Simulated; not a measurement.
Cubic perovskite CsCdCl3 was calculated with HSE06 (plane waves, PAW).

Numerical settings: plane-wave cutoff 460 eV, 6×6×6 k mesh, Fermi–Dirac smearing 0.01 eV, scalar-relativistic PAW data made under PBE.

Energies at three volumes about the minimum:

```json
[
 {"V (Å³/atom)": "28.768", "E − E_lowest (meV/atom)": "1.99"},
 {"V (Å³/atom)": "29.590", "E − E_lowest (meV/atom)": "0.00"},
 {"V (Å³/atom)": "30.243", "E − E_lowest (meV/atom)": "1.73"}
]
```

### Question
Fit a parabola by hand: where is the minimum, what lattice constant follows, and what is the bulk modulus?

### Answer
Slopes: (0.00 − 1.99)/(29.590 − 28.768) = -2.421 and (1.73 − 0.00)/(30.243 − 29.590) = 2.649 meV/Å³. Curvature E″ = 2 × (2.649 − (-2.421))/(30.243 − 28.768) = 6.875 meV/Å⁶. From the middle of the first interval, the slope vanishes at V0 = 29.1790 − (-2.421)/6.875 = 29.531 Å³/atom. B = V0 E″ = 29.531 × 6.875 meV/Å³ × 0.1602 GPa per meV/Å³ = 32.5 GPa. With 5 atoms in the cube, a = (5 × 29.531)^(1/3) = 5.285 Å. The full Birch–Murnaghan fit to all volumes gives V0 = 29.514 Å³/atom and B0 = 32.5 GPa.

At room temperature CsCdCl3 is a hexagonal perovskite with partly face-sharing octahedra, so these values describe an idealised cubic form, not the usual crystal.

Note: the relaxation could not lower the start's symmetry, so the cell can be a saddle point above a distorted one.
